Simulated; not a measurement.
Substrate model: Si(100) 2x1 dimer surface, one row of 4 dimers, 5 layers, bottom layer H-capped and fixed, every top atom capped by H; cell 7.7 x 15.3 Å; about 5 Å thick over the host's atoms, 24 atoms held; the lower dihydride is canted and the layers over it are shifted sideways by a few tenths of an Å, alike in all states. Computed with PBE-D3(BJ) (plane waves to 420 eV, PAW). Sampling: 2x1x1 k points. The slab states are spin-polarised. No spin-orbit coupling. Slab thickness, cell and mesh are as stated and are not converged limits. No zero-point or entropy terms are included. Each state was relaxed from one prepared geometry.

End state of this step: Br abstracts H from the surface. Atoms near the product:

| atom | x (Å) | y (Å) | z (Å) |
|---|---|---|---|
| Si(7) | 4.695 | 6.369 | 6.362 |
| H(31) | 4.629 | 4.478 | 9.008 |
| Si(32) | 1.649 | 8.309 | 7.612 |
| Si(34) | 4.043 | 8.308 | 7.496 |
| Si(38) | 4.708 | 10.249 | 6.377 |
| H(60) | 5.078 | 7.937 | 9.203 |
| H(61) | 8.830 | 8.301 | 9.028 |
| Br(a0) | 6.023 | 7.459 | 10.312 |

**Question.** What energy does it take to move HBr into the gas, one a cell, with the surface relaxed behind it, and what are its closest contacts before it leaves?

**Answer.** 0.38 eV. Its closest contacts to the rest of the cell: H(60)...Si(34) 2.03 Å, Br(a0)...H(61) 3.20 Å, H(60)...Si(7) 3.27 Å.
